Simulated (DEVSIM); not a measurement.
System: W/Ta2O5/n-GaAs capacitor, at 300 K.

```csv
layer (left to right),material,thickness (nm),Nd (cm⁻³)
1,Ta2O5,12.0,-
2,GaAs,2800,5.2e16
```

Metal gate on the left, work function 4.6 eV. Fixed charge at the semiconductor interface -5.1e10 cm⁻² (in units of +e); interface traps 1e10 cm⁻² eV⁻¹, uniform in energy, neutral level at 0.5 of the gap above the valence band.

Constants are typed, rounded textbook-type inputs, not results; the design itself was drawn at random and stands for no fabricated device. Values at 300 K.

```tsv
parameter	Ta2O5	GaAs
gap (eV)	4.4	1.424
affinity (eV)	3.3	4.07
permittivity	24	12.9
Nc (cm⁻³)	-	4.7e17
Nv (cm⁻³)	-	9e18
```

Simulated with DEVSIM: 1D Poisson equation in equilibrium, Boltzmann statistics, complete ionisation; no quantum confinement or tunnelling. Metal contacts follow the ideal Schottky-Mott rule: no Fermi-level pinning, no interface dipoles.

Tabulate band edges, carrier densities and field at -0.4 V on the gate.

Energies count from the Fermi level of the right contact; mesh points crowd at the junctions.

```tsv
x (μm)	Ec (eV)	Ev (eV)	n (cm⁻³)	p (cm⁻³)	field (V/cm)
0.000	1.700	-2.700	< 1e2	< 1e2	-54000
0.001336	1.693	-2.707	< 1e2	< 1e2	-54000
0.003760	1.680	-2.720	< 1e2	< 1e2	-54000
0.007775	1.658	-2.742	< 1e2	< 1e2	-54000
0.01101	1.641	-2.759	< 1e2	< 1e2	-54000
0.01217	0.864	-0.560	1500	3.5e9	-110000
0.01374	0.847	-0.577	2800	1.8e9	-110000
0.01940	0.788	-0.636	27000	1.9e8	-100000
0.02951	0.690	-0.734	1200000	4100000	-94000
0.05293	0.489	-0.935	2.8e9	1800	-77000
0.1026	0.197	-1.227	2.3e14	< 1e2	-41000
0.2820	0.057	-1.367	5.2e16	< 1e2	-14
0.6019	0.057	-1.367	5.2e16	< 1e2	≈ 0
1.343	0.057	-1.367	5.2e16	< 1e2	≈ 0
2.288	0.057	-1.367	5.2e16	< 1e2	≈ 0
2.580	0.057	-1.367	5.2e16	< 1e2	≈ 0
2.706	0.057	-1.367	5.2e16	< 1e2	≈ 0
2.766	0.057	-1.367	5.2e16	< 1e2	≈ 0
2.797	0.057	-1.367	5.2e16	< 1e2	≈ 0
2.806	0.057	-1.367	5.2e16	< 1e2	≈ 0
2.810	0.057	-1.367	5.2e16	< 1e2	≈ 0
2.812	0.057	-1.367	5.2e16	< 1e2	≈ 0
```
